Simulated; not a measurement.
A computed series for PbTe: point defects

Start from an 8-atom supercell of PbTe in the rock salt structure (space group Fm-3m, No. 225; a = 6.535 Å) at its relaxed geometry.

One neutral defect a cell, atoms relaxed at fixed cell.

The values are results of r2SCAN, without spin-orbit coupling, earlier PAW set, not measurements.

```tsv
case	largest displacement of a host atom from its site in the perfect cell	pressure
perfect supercell	–	0.0 GPa
Pb on a Te site (antisite), symmetric start	0.00 Å	-0.5 GPa
Te on a Pb site (antisite)	0.03 Å	-0.4 GPa
I on a Te site	0.41 Å	1.1 GPa
Fe on a Te site, symmetric start	0.00 Å	-2.2 GPa
Li interstitial (started 2.55 Å from the nearest host atom)	0.27 Å	2.3 GPa
```

The magnetic state is the one reached from the starting moments; the real material's order can differ, and small cells can't hold many antiferromagnetic ones. In so small a cell the defect repeats every few ångströms: this is an ordered compound, not a dilute defect. A case with no gap was solved on a k-mesh chosen for an insulator, which is coarse for it. Defects with a symmetric start kept the site's symmetry, which in this cell holds every atom in place: their 0.00 Å is forced and says nothing of how the host would relax, and they may sit on a saddle; the others started slightly shaken. Starting moments died away, wholly or in part, for Pb on a Te site (antisite), I on a Te site and Li interstitial (started 2.55 Å from the nearest host atom); another magnetic solution may exist.
